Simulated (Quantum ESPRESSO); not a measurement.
Quantum ESPRESSO 7.5, DFT, PBE, plane waves, SSSP 1.1.2 efficiency PBE: unreconstructed Ge(100) slab of 5 layers, 1x1 (Ge5), unrelaxed, 5 atoms. Basis and mesh were picked for this test and aren't claimed converged.

- cell = 4.00, 4.00, 19.66 Å; 90, 90, 90°
- task = scf
- k mesh = 4×4×1
- ecutwfc = 45 Ry
- ecutrho = 360 Ry
- occupations = smearing
- smearing = mv
- degauss = 0.02 Ry
- conv_thr = 5e-09 Ry
- tprnfor = true
- tstress = false
- k-point pools (-nk) = 2
- diagonalization = david (default)
- k-points computed = 6
- bands = 42
- electrons = 70
- G-vectors of the density = 244953
- FFT grid = 48×48×225
- symmetry operations = 8

It runs on a single node (AMD EPYC (Zen 5), 96 cores on 1 socket, no SMT, 12 L3 cache groups; 94 cores' worth of CPU time may be used).

Wall times, medians of two to five repeats, each run alone on the node (launch to exit). Processes are pinned to neighbouring cores unless said otherwise. The times hold for this build (conda-forge: Open MPI 5.0, OpenMP, OpenBLAS 0.3.34 (pthreads), FFTW, ScaLAPACK, ELPA). Scratch files lie in a memory file system.

All on 32 ranks. Base settings, kept where nothing else is said: mixing_mode = plain (default), mixing_beta = 0.7 (default), mixing_ndim = 8 (default). The settings tried:
- mixing_mode = TF, mixing_beta = 0.2
- mixing_mode = TF
- mixing_ndim = 4
- mixing_beta = 0.4
- mixing_mode = TF, mixing_beta = 1
- mixing_mode = local-TF
- the base settings
- mixing_beta = 1
- mixing_mode = TF, mixing_beta = 0.1
- mixing_beta = 0.2
- mixing_mode = local-TF, mixing_beta = 0.4
- mixing_mode = local-TF, mixing_beta = 0.1
- mixing_mode = local-TF, mixing_beta = 0.2
- mixing_beta = 0.1
- mixing_ndim = 2
- mixing_mode = TF, mixing_beta = 0.4
- mixing_ndim = 16

Question: Name the extremes: fewest SCF iterations, shortest time, and any that don't converge.

Answer: Fewest SCF iterations, with those close behind: the base settings (9); mixing_ndim = 4 (9); mixing_ndim = 16 (9); mixing_beta = 0.4 (10); mixing_beta = 1 (10); mixing_ndim = 2 (10). Shortest time: mixing_ndim = 4, 2.6 s; level within 8 % or the scatter of repeats: the base settings; mixing_ndim = 16; mixing_beta = 0.4; mixing_beta = 1; mixing_ndim = 2. All converged.

```csv
setting,SCF iterations,wall time
mixing_ndim = 4,9,2.6 s
mixing_ndim = 16,9,2.6 s
the base settings,9,2.6 s
mixing_beta = 0.4,10,2.6 s
mixing_ndim = 2,10,2.7 s
mixing_beta = 1,10,2.7 s
mixing_beta = 0.2,13,3.0 s
mixing_mode = local-TF,11,3.0 s
mixing_beta = 0.1,15,3.2 s
"mixing_mode = local-TF, mixing_beta = 0.4",13,3.3 s
"mixing_mode = TF, mixing_beta = 1",17,3.6 s
"mixing_mode = local-TF, mixing_beta = 0.2",15,3.6 s
mixing_mode = TF,18,3.7 s
"mixing_mode = local-TF, mixing_beta = 0.1",17,3.9 s
"mixing_mode = TF, mixing_beta = 0.4",22,4.2 s
"mixing_mode = TF, mixing_beta = 0.2",32,5.3 s
"mixing_mode = TF, mixing_beta = 0.1",34,5.5 s
```
